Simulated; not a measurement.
Take GaAgSe2 in the chalcopyrite structure (space group I-42d, No. 122; a = 5.917 Å, c = 11.103 Å) as the base.

Structures relaxed with Kohn–Sham DFT with the PBEsol functional, run with PAW and 420 eV plane waves, no spin-orbit coupling.

Base:

Simulated powder pattern, Cu Kα1, λ = 1.54056 Å (kinematic, ideal powder, no thermal factors, no anomalous dispersion; the 8 strongest lines at most, above 2 %, up to 2θ = 90°):

```tsv
2θ (°)	I/Imax (%)	hkl
26.66	100	(112)
43.21	25	(220)
44.73	47	(204)
51.50	30	(312)
54.15	13	(116)
62.77	7.8	(400)
71.67	11	(316)
80.33	15	(424)
```

After one change:

Simulated powder pattern, Cu Kα1, λ = 1.54056 Å (kinematic, ideal powder, no thermal factors, no anomalous dispersion; the 8 strongest lines at most, above 2 %, up to 2θ = 90°):

| 2θ (°) | I/Imax (%) |
|---|---|
| 36.98 | 100 |
| 38.82 | 88 |
| 53.30 | 34 |
| 54.70 | 63 |
| 67.87 | 16 |
| 77.47 | 22 |
| 78.74 | 10 |
| 79.89 | 20 |

Task: Name the change that was made.
A. pressure 30 GPa
B. pressure 50 GPa
C. pressure 15 GPa
D. pressure 7 GPa

Result: A, pressure 30 GPa. Its volume per atom is 15.56 Å³ against 24.29 Å³, and its space group is I-42d (No. 122).

The mesh was chosen for an insulator and is coarse for the gapless case. From pressure 15 GPa on, the axis ratios lie over 15 % from the base's, so the cell there is far from its starting form. Load acts through the strain it causes; cell and atoms are relaxed under it. Stability against distortions was not tested. No other phases were tried under pressure. All final runs are without spin polarisation. Along this pressure series the structure jumps between pressure 15 GPa and pressure 30 GPa; cells beyond that are another form of it.
